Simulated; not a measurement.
SnTe: biaxial strain +0.50 %, plane normal [001], relaxed out of plane

The reference is SnTe in the rock salt structure (space group Fm-3m, No. 225; a = 6.4093 Å). Axes: x, y, z lie along the cube axes.

The change: biaxial strain +0.50 %, plane normal [001], relaxed out of plane (Cartesian); in-plane vectors clamped, the third vector and the atoms free.

The values are results of DFT with PBE, PAW potentials and a 420 eV plane-wave cutoff, scalar-relativistic without spin-orbit coupling, not measurements. k-mesh 13×13×13 (Γ-centred); smearing 0.05 eV (Fermi–Dirac).

- Volume per atom = 33.23 Å³ (base 32.91 Å³)
- Space group = I4/mmm (No. 139) (base Fm-3m (No. 225))
- Shortest interatomic distance = 3.204 Å (base 3.205 Å)
- Energy relative to the base (free energy F) = +0.6 meV/atom
- Pressure (mean of the normal stresses, compression positive) = -0.38 GPa (base 0.00 GPa)
- Band gap = 0.08 eV (base 0.05 eV)
- Gap character = direct at N
- Out-of-plane strain = -0.02 %
- Mean in-plane stress (compression positive) = -0.6 GPa

Final structure (turned so that z lies along the plane normal):

```
CELL_PARAMETERS angstrom
      4.55469     0.00000     0.00000
      0.00000     4.55469     0.00000
      2.27735    -2.27735     3.20384
ATOMIC_POSITIONS crystal
  Sn 0.00000 0.00000 0.00000
  Te 0.50000 0.50000 0.00000
```

With Te present, leaving out spin-orbit coupling can change the band edges. Whether these cells are dynamically stable was not tested. A zero or small gap of SnTe can be the functional's error rather than a property of the material. k-point labels follow each cell's own Brillouin zone.
